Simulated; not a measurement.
**CsPbCl3: response to strain**

Take CsPbCl3 in the cubic perovskite structure (space group Pm-3m, No. 221; a = 5.5209 Å) as the base. Axes: x, y, z lie along the cube axes.

Strains are applied to the cell and any free atomic positions relax; under biaxial strain the out-of-plane vector relaxes too.

The values are results of plane-wave PAW DFT at the LDA level (unnamed code 420 eV), no spin-orbit coupling, not measurements.

Notes on the quantities. pressure: mean of the normal stresses, compression positive.

| case | hole mass | pressure | out-of-plane strain |
|---|---|---|---|
| base | 0.14 mₑ (at R) | 0.00 GPa | – |
| biaxial strain −2.50 %, plane normal [111], relaxed out of plane | 0.13 mₑ along k, 0.14 mₑ across (at R) | 0.35 GPa | +3.89 % |
| biaxial strain −2.00 %, plane normal [111], relaxed out of plane | 0.13 mₑ along k, 0.14 mₑ across (at R) | [?] | [?] |
| biaxial strain −1.50 %, plane normal [111], relaxed out of plane | – | [?] | +2.32 % |
| biaxial strain −1.00 %, plane normal [111], relaxed out of plane | 0.14 mₑ (at R) | 0.14 GPa | [?] |
| biaxial strain −0.50 %, plane normal [111], relaxed out of plane | 0.14 mₑ (at R) | 0.07 GPa | +0.76 % |

Task: What belongs in the blanks?

Result: 
- biaxial strain −2.00 %, plane normal [111], relaxed out of plane, pressure: 0.28 GPa
- biaxial strain −2.00 %, plane normal [111], relaxed out of plane, out-of-plane strain: +3.10 %
- biaxial strain −1.50 %, plane normal [111], relaxed out of plane, pressure: 0.21 GPa
- biaxial strain −1.00 %, plane normal [111], relaxed out of plane, out-of-plane strain: +1.52 %

Spin-orbit coupling, missing from the scalar runs, can matter with Pb. The levels and masses belong to the bands next to the band gap. Masses are band curvatures over ±0.01 Å⁻¹ around the edge. Along k means along the line from Γ to the band edge. Stability against distortions was not tested. Many cubic perovskites are stable only at high temperature; tilts and polar distortions were not tested. This is not the structure that CsPbCl3 has at room temperature and ambient pressure.
